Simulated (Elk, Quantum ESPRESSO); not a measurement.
# One structure in several programs: GdCo3B2 (P6/mmm, 6 atoms in the cell)

Self-consistent single point, at a second geometry (lattice scaled by 0.98). First geometry:

```
GdCo3B2
1.0
    5.05946     0.00000     0.00000
   -2.52973     4.38162     0.00000
    0.00000     0.00000     2.93256
Gd Co B
1 3 2
Direct
  0.00000   0.00000   0.00000
  0.50000   0.00000   0.50000
  0.50000   0.50000   0.50000
  0.00000   0.50000   0.50000
  0.33333   0.66667   0.00000
  0.66667   0.33333   0.00000
```
Moments meant for the start (each program seeds them in its own way; μB, in the order of the atoms Gd Co Co Co B B): 7.0 3.0 3.0 3.0 0.0 0.0.

Shared settings, as Quantum ESPRESSO writes them: occupations = smearing; smearing = gaussian; degauss = 0.019992 Ry; nspin = 2; K_POINTS = automatic 5 5 8 0 0 0. Potentials and cutoffs stand in the table.

```tsv
code	model	size of the net moment (μB/atom)	cutoff
Quantum ESPRESSO	PBEsol, SSSP 1.1.2 efficiency (PBE) pseudopotentials	1.16	50 Ry
Elk	PBEsol, all-electron FP-LAPW, Elk's shipped species files, APW+lo basis with extra local orbitals	1.15	rgkmax 7.5
```

On Quantum ESPRESSO's run: spin-orbit coupling is off. With one Gd atom in the cell, the Gd moments can only be parallel to each other. The Co atoms, started parallel to Gd, end almost without moment and slightly antiparallel to it (about -0.02 μB each, against 6.9 μB on Gd). With U or open f shells several self-consistent states can exist. The f electrons are in the valence without U or exact exchange, which can misplace them near the Fermi level. Spin-orbit terms, which matter for f shells, are left out.

The spread over the programs that give each value: size of the net moment within 0.01 μB/atom.

Elk treats all electrons, but the usual bases taken here (sphere radii, linearisation, local orbitals, empty states) were not tested for convergence, so the values are no reference for the others.

The starting cell comes from a database of computed structures (which also holds hypothetical and non-ambient phases and stackings), without a prior relaxation at this level. For this run, on top of that: lattice scaled by 0.98.

Left out of this page: unnamed code (with a known weakness of the program).
